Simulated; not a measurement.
Substrate model: Si(100) 2x1 dimer surface, one row of 4 dimers, 5 layers, bottom layer H-capped and fixed, every top atom capped by H; cell 7.7 x 15.3 Å; two neighbouring H replaced by SH; about 5 Å thick over the host's atoms, 24 atoms held; the lower dihydride is canted and the layers over it are shifted sideways by a few tenths of an Å, alike in all states. Computed with PBE-D3(BJ) (plane waves to 420 eV, PAW). k mesh 2 x 1 x 1. The slab states were run without spin polarisation. A thicker slab, a larger cell or a denser mesh can move such energies by a tenth of an eV or more. No zero-point or entropy terms are included. Each state was relaxed from one prepared geometry.

End state of this step: H2S attacks the fragment of TMB (once exchanged) and alkane forms. Atoms near the product:

| atom | x (Å) | y (Å) | z (Å) |
|---|---|---|---|
| H(30) | 8.830 | 4.414 | 9.016 |
| H(31) | 4.688 | 4.327 | 8.966 |
| S(62) | 4.934 | 8.843 | 9.544 |
| S(64) | 8.494 | 8.671 | 9.584 |
| H(65) | 9.271 | 7.721 | 10.181 |
| B(a0) | 4.435 | 7.783 | 10.916 |
| C(a1) | 4.901 | 8.225 | 12.350 |
| H(a2) | 4.111 | 8.848 | 12.803 |
| H(a3) | 5.067 | 7.373 | 13.024 |
| H(a4) | 5.812 | 8.838 | 12.324 |
| C(a5) | 7.109 | 5.194 | 11.300 |
| H(a6) | 6.721 | 5.451 | 12.291 |
| H(a7) | 6.428 | 4.488 | 10.813 |
| H(a8) | 7.188 | 6.100 | 10.688 |
| S(b0) | 3.430 | 6.303 | 10.635 |
| H(b1) | 8.099 | 4.735 | 11.400 |
| H(b2) | 3.274 | 5.942 | 11.932 |

Q: What energy does it take to move CH4 into the gas, one a cell, with the surface relaxed behind it, and what are its closest contacts before it leaves?

A: 0.18 eV. Its closest contacts to the rest of the cell: H(b1)...H(30) 2.51 Å, H(a7)...H(31) 2.54 Å, H(a6)...H(a3) 2.64 Å.

Here TMB is trimethylboron.
